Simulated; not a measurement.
A periodic cell of PbS (rock salt) whose third vector is tilted, so that it holds one planar fault; atoms relaxed along the normal.

```yaml
crystal:
  lattice:
    - [4.24888, 0.00000, 0.00000]
    - [0.00000, 4.24888, 0.00000]
    - [2.12444, 0.00000, 18.02645]
  atoms:
    - { symbol: Pb, position: [0.54389, 0.00000, 0.91221] }
    - { symbol: S, position: [0.95431, 0.00000, 0.09138] }
    - { symbol: Pb, position: [0.45611, 0.50000, 0.08779] }
    - { symbol: S, position: [0.04569, 0.50000, 0.90862] }
    - { symbol: Pb, position: [0.87737, 0.00000, 0.24527] }
    - { symbol: S, position: [0.78851, 0.00000, 0.42297] }
    - { symbol: Pb, position: [0.29006, 0.50000, 0.41988] }
    - { symbol: S, position: [0.37910, 0.50000, 0.24181] }
    - { symbol: Pb, position: [0.70994, 0.00000, 0.58012] }
    - { symbol: S, position: [0.62090, 0.00000, 0.75819] }
    - { symbol: Pb, position: [0.12263, 0.50000, 0.75473] }
    - { symbol: S, position: [0.21149, 0.50000, 0.57703] }
```

k-points: Γ-centred 6×6×2 mesh; occupations: Fermi-Dirac, 0.050 eV; spin polarisation not allowed. No spin-orbit coupling.

Task: By how much is the crystal slipped, and what fault energy does PBE run with an electronic-structure code give against the unslipped cell?

Result: On the {100} plane the upper crystal moved by 6/12 of 1/2<110>, a shift of (2.12, 0.00) Å; the fault energy is 248 mJ/m² at the held height of the stack.
